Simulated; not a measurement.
Substrate model: alpha-Al2O3(0001), fully hydroxylated, (sqrt3 x sqrt3)R30 cell, 3 oxygen layers, lowest OH layer fixed; cell 8.3 x 8.3 Å at 120°; about 4 Å thick over the host's atoms, 18 atoms held. All values below come from PBE-D3(BJ) (plane waves to 420 eV, PAW). k mesh 1 x 1 x 1. The slab states were run without spin polarisation. Slab thickness, cell and mesh are as stated and are not converged limits. Energies are static: no zero-point or thermal part. Each state was relaxed from one prepared geometry.

One HCl a cell is brought to alpha-Al2O3(0001). Relaxed result near the molecule:

```
atom     x (Å)  y (Å)  z (Å)
------  ------  -----  -----
O(0)    -6.464  5.479  6.145
O(2)    -4.118  7.008  6.167
O(3)    -4.043  4.384  6.630
O(7)    -4.052  1.297  6.166
O(8)    -6.456  2.829  6.138
Al(10)  -4.852  5.593  5.323
H(48)   -6.416  5.200  7.095
H(51)   -3.371  4.933  7.081
H(53)   -8.526  4.320  7.109
H(55)   -4.596  2.102  6.208
H(56)   -6.507  3.026  7.110
Cl(a0)  -5.975  4.023  8.759
H(a1)   -4.710  4.123  7.404
```

Task: What is the energy change on arrival against the free HCl and the slab before, and how much of it is dispersion?

Result: -0.62 eV (negative: bound); the D3 term gives -0.25 eV of it. Bonds to the surface: O(3)-H(a1) 1.05 Å. A bond of the molecule or of the site has already stretched, broken or formed on arrival.
